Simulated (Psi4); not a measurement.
Psi4 1.11, PBE0/def2-svp: Ca(OMe)(k2OAc)(OH2)2 (C[O][Ca]1(<-[OH2])(<-[OH2])[O]C(C)=[O]->1), 19 atoms. The geometry is a generated start, not checked to be a minimum at this level.

```yaml
task: energy
method: pbe0
basis: def2-svp
memory: 3 GB
maxiter: 100
keys_of_the_molecule_block: symmetry c1
scf_type: df (default)
e_convergence: 1e-06 (default)
d_convergence: 1e-06 (default)
dft_radial_points: 75 (default)
dft_spherical_points: 302 (default)
basis_functions: 186
grid_points: 401921
```

```xyz
19

Ca    -0.9710     0.9801     0.2326
O     -0.2889     0.6163    -1.6083
C      0.6016    -0.3515    -2.0399
H      0.3291    -1.3568    -1.6675
H      0.6142    -0.3902    -3.1392
H      1.6300    -0.1350    -1.6990
C      1.1018    -1.5465     2.3284
C      0.2248    -0.5179     1.6432
O      0.6543     0.6486     1.5079
O     -0.9037    -0.8558     1.2279
H      0.6424    -2.5282     2.2648
H      2.0812    -1.5504     1.8574
H      1.2241    -1.2613     3.3709
O     -2.8076     0.3329    -0.8665
H     -2.9512    -0.5945    -0.6434
H     -2.0402     0.3133    -1.4900
O     -0.0387     2.9443    -0.3248
H      0.0921     2.3497    -1.0948
H      0.8057     2.9027     0.1403
```

With the defaults (diis = true, scf_initial_accelerator = adiis, damping_percentage = 0, diis_start = 1, diis_max_vecs = 10, soscf = false, soscf_start_convergence = 0.01, guess = auto, which took SAD) it converges in 10 SCF iterations. One run each on 2 threads, with these changes:
- diis_max_vecs = 20
- guess = sap
- diis = false, scf_initial_accelerator = none, damping_percentage = 60
- soscf = true, soscf_start_convergence = 0.1
- diis_start = 4
- guess = sapgau
- soscf = true, soscf_start_convergence = 0.001
- damping_percentage = 20
- damping_percentage = 60

Problem. Name the settings that don't reach the solution of the defaults.

Solution. No convergence: diis = false, scf_initial_accelerator = none, damping_percentage = 60 (the run ends without SCF convergence in 100 iterations). The rest reach the solution of the defaults.

```csv
setting,SCF iterations,JK calls,end
"soscf = true, soscf_start_convergence = 0.1",6,22,same solution
"soscf = true, soscf_start_convergence = 0.001",7,18,same solution
the defaults,10,11,same solution
diis_max_vecs = 20,10,11,same solution
guess = sapgau,11,11,same solution
guess = sap,11,11,same solution
diis_start = 4,15,16,same solution
damping_percentage = 20,20,21,same solution
damping_percentage = 60,64,65,same solution
"diis = false, scf_initial_accelerator = none, damping_percentage = 60",100,101,no convergence
```

An SOSCF iteration holds several JK calls; a Hückel guess adds calls on atoms.
